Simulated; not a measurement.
Start from SnTe in the rock salt structure (space group Fm-3m, No. 225; a = 6.409 Å). Axes: x, y, z lie along the cube axes.

Method: PBE, PAW, cutoff 420 eV, no spin-orbit coupling.

Strains are applied to the cell and any free atomic positions relax; under biaxial strain the out-of-plane vector relaxes too.

One change was made to it. Results:

```json
[
 {"quantity": "pressure (mean of the normal stresses, compression positive)", "base": "0.01 GPa", "after": "2.07 GPa"},
 {"quantity": "energy relative to the base (free energy F)", "base": "0 meV/atom", "after": "+23 meV/atom"}
]
```

Q: Name the change that was made.
(A) biaxial strain +3.11 %, plane normal [001], relaxed out of plane
(B) uniaxial strain ε_zz = −4.03 %
(C) biaxial strain −4.05 %, plane normal [110], relaxed out of plane

A: B, uniaxial strain ε_zz = −4.03 %. For comparison, the energy relative to the base in the other runs: biaxial strain +3.11 %, plane normal [001], relaxed out of plane gives +21 meV/atom; biaxial strain −4.05 %, plane normal [110], relaxed out of plane gives +32 meV/atom.

No phonon test of stability was made. All final runs are without spin polarisation.
